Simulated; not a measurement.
# Several settings converged on a (110) slab of CuZn (cut from a parent of space group no. 221; 10 atoms in the cell)

```yaml
crystal:
  lattice:
    - [2.94115, 0.00000, 0.00000]
    - [0.00000, 4.15941, 0.00000]
    - [0.00000, 0.00000, 22.31878]
  atoms:
    - { symbol: Zn, position: [0.50000, 0.25000, 0.31364] }
    - { symbol: Cu, position: [0.00000, 0.75000, 0.31364] }
    - { symbol: Zn, position: [0.50000, 0.75000, 0.40682] }
    - { symbol: Cu, position: [0.00000, 0.25000, 0.40682] }
    - { symbol: Zn, position: [0.50000, 0.25000, 0.50000] }
    - { symbol: Cu, position: [0.00000, 0.75000, 0.50000] }
    - { symbol: Zn, position: [0.50000, 0.75000, 0.59318] }
    - { symbol: Cu, position: [0.00000, 0.25000, 0.59318] }
    - { symbol: Zn, position: [0.50000, 0.25000, 0.68636] }
    - { symbol: Cu, position: [0.00000, 0.75000, 0.68636] }
```

Base method: PBE (plane waves, PAW).

Base settings: basis.ecutwfc = 420 eV; kpoints.mp_grid.grid = 5 4 1; hamiltonian.xc = pbe; hamiltonian.pseudopotentials = {kind: paw} (the program's default PAW files); scf.occupations.method = gaussian; scf.occupations.width = 0.1 eV.

The count of work is k-points × plane waves × bands × iterations; it is no time. 

**The vacuum**

The mesh stays at the base's, so the ladder's end is converged at best in this setting alone.

Only quantities that move along the ladder and can be compared are tabulated.

| vacuum between outermost atoms (Å) | free energy less the last step's (meV/atom) | largest difference of a force vector from the last step's (eV/Å) | count of work / last |
|---|---|---|---|
| 3.0 | -61.16 | 0.542 | 0.27 |
| 4.0 | -19.14 | 0.139 | 0.32 |
| 5.0 | -5.69 | 0.036 | 0.35 |
| 6.0 | -1.15 | 0.018 | 0.37 |
| 7.0 | -0.32 | 0.005 | 0.40 |
| 8.0 | -0.08 | 0.002 | 0.43 |
| 10.0 | 0.00 | 0.000 | 0.48 |
| 12.0 | 0.00 | 0.000 | 0.53 |
| 14.0 | -0.01 | 0.000 | 0.58 |
| 17.0 | 0.00 | 0.000 | 0.60 |
| 20.0 | 0.00 | 0.000 | 0.74 |
| 25.0 | 0.00 | 0.000 | 0.87 |
| 30.0 | 0.00 | 0.000 | 1.0 |

Smallest vacuum between outermost atoms (Å) that holds the forces within 0.01 eV/Å of the last step, with all finer ones: 7.0, at 0.40 of the last step's count of work; the step before is off by 0.018 eV/Å.

Smallest vacuum between outermost atoms (Å) that holds the free energy within 5 meV/atom of the last step, with all finer ones: 6.0, at 0.37 of the last step's count of work; the step before is off by 5.7 meV/atom.

**The plane-wave cutoff**

The mesh stays at the base's, so the ladder's end is converged at best in this setting alone.

Only quantities that move along the ladder and can be compared are tabulated.

| basis.ecutwfc | free energy less the last step's (meV/atom) | largest difference of a force vector from the last step's (eV/Å) | count of work / last |
|---|---|---|---|
| 210 eV | 7761.08 | 0.204 | 0.14 |
| 250 eV | 1822.17 | 0.017 | 0.20 |
| 295 eV | 262.04 | 0.107 | 0.23 |
| 355 eV | 10.25 | 0.006 | 0.28 |
| 420 eV | 2.86 | 0.003 | 0.35 |
| 505 eV | 0.47 | 0.001 | 0.47 |
| 630 eV | 0.10 | 0.000 | 0.65 |
| 840 eV | 0.00 | 0.000 | 1.0 |

Coarsest basis.ecutwfc that holds the free energy within 1 meV/atom of the last step, with all finer ones: 505 eV; the step before is off by 2.9 meV/atom.

Coarsest basis.ecutwfc that holds the forces within 0.02 eV/Å of the last step, with all finer ones: 355 eV, at 0.28 of the last step's count of work; the step before is off by 0.11 eV/Å.

On the base run: the starting cell has typed, rounded lattice constants, without a prior relaxation at this level. The slab is cut from that crystal, and its faces are unrelaxed. Its lattice was rescaled by up to half a per cent. Spin polarisation is off. Without a gap this mesh is coarse (it stands for a supercell whose shortest in-plane vector is 15 Å).

Keys are those of the program.
